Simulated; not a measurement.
V_Al+Si_Al in wurtzite AlN (start: the Al site; Al 3.13 Å away; 96-site cell, 2×2×2 shifted sampling). Level of theory: PBE, PAW (plane waves to 420 eV). Total energies of the localised charge states, counted from that of charge 0, and their image corrections (point charge with alignment); the host's valence-band maximum lies at 6.942 eV on the cells' energy zero and its gap is 4.03 eV.

```tsv
charge	moment (μB)	E − E(first) (eV)	correction (eV)
0	2.0	0.000	0.019
−1	1.0	7.723	0.380
−2	not spin-polarised	15.787	1.147
```

Q: Derive the transition levels above the valence-band maximum and say which of them are thermodynamic.

A: A level is the Fermi energy at which two charges have equal formation energy: ε(q/q′) = [E(q′) + corr(q′) − E(q) − corr(q)] / (q − q′) − E_VBM.
ε(0/−1) = [(7.723 + 0.380) − (0.000 + 0.019)] / 1 − 6.942 = 1.14 eV
ε(−1/−2) = [(15.787 + 1.147) − (7.723 + 0.380)] / 1 − 6.942 = 1.89 eV
Thermodynamic levels at least 0.1 eV inside the gap: (0/−1) at 1.14 eV; (−1/−2) at 1.89 eV. Corrections reach 1.15 eV, so the outer levels may be off by several tenths of an eV. Charges with a result: 0, −1, −2. Others weren't obtained, and one of them could lie lower, also by skipping a charge. The geometries come from one start. Flagged in the runs: a host whose relaxation on this sampling wasn't shown to rest.
